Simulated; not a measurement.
**Mg3Sb2: alloy series**

Take Mg3Sb2 (space group P-3m1, No. 164; a = 4.596 Å, c = 7.272 Å) as the base.

The other end (x = 1) is Na$_{3}$Sb$_{2}$ (space group P-3m1, No. 164; a hypothetical phase, not in the database extracts checked): 33.22 Å³/atom, gap zero; this end may not be an ambient phase.

Na replaces a fraction x of Mg; each row is one arrangement (x, atoms in the cell, starting space group or random), fully relaxed.

Calculations: PBE (PAW, spin-orbit coupling left out).

Notes on the quantities. mixing energy: to 0.01 eV only: unlike meshes or grids; against an end that may be hypothetical.

```csv
variant,shortest interatomic distance,mixing energy,density
base,5.380 bohr,–,3.95 g/cm³
"x(Na) = 0.167, 10 atoms, Pm",5.345 bohr,+0.03 eV/atom,3.86 g/cm³
"x(Na) = 0.167, 10 atoms, P-3m1",5.349 bohr,-0.03 eV/atom,3.74 g/cm³
"x(Na) = 0.333, 10 atoms, P2/m",5.421 bohr,+0.05 eV/atom,3.80 g/cm³
"x(Na) = 0.333, 10 atoms, Pm",5.142 bohr,-0.04 eV/atom,3.59 g/cm³
"x(Na) = 0.5, 10 atoms, P3m1 (arrangement B)",5.592 bohr,+0.07 eV/atom,3.67 g/cm³
"x(Na) = 0.5, 10 atoms, P3m1 (arrangement A)",5.492 bohr,+0.02 eV/atom,3.63 g/cm³
"x(Na) = 0.5, 10 atoms, C2/m",5.424 bohr,-0.03 eV/atom,3.50 g/cm³
```

Each cell is one ordered arrangement of few atoms, which overstates ordering effects compared with a random alloy. Spin-orbit coupling, missing from the scalar runs, can matter with Sb. Stability against distortions was not tested. All final runs are without spin polarisation. An odd electron count without spin: NaMg5Sb4, Na3Sb2 and Na3Mg3Sb4. Na3Sb2 changed shape or symmetry markedly on relaxing and may have left the parent's structure type. Both P3m1 cells at x(Na) = 0.5 (arrangements A and B) and the Pm cell at x(Na) = 0.333 changed shape so far that they are other structures. In that Pm cell and in the C2/m cell at x(Na) = 0.5, some Sb atoms moved together into Sb–Sb pairs, which the parent lacks, so their negative mixing energies don't describe Na simply replacing Mg in the parent structure. A zero or small gap of Mg3Sb2 and NaMg2Sb2 can be the functional's error rather than a property of the material.
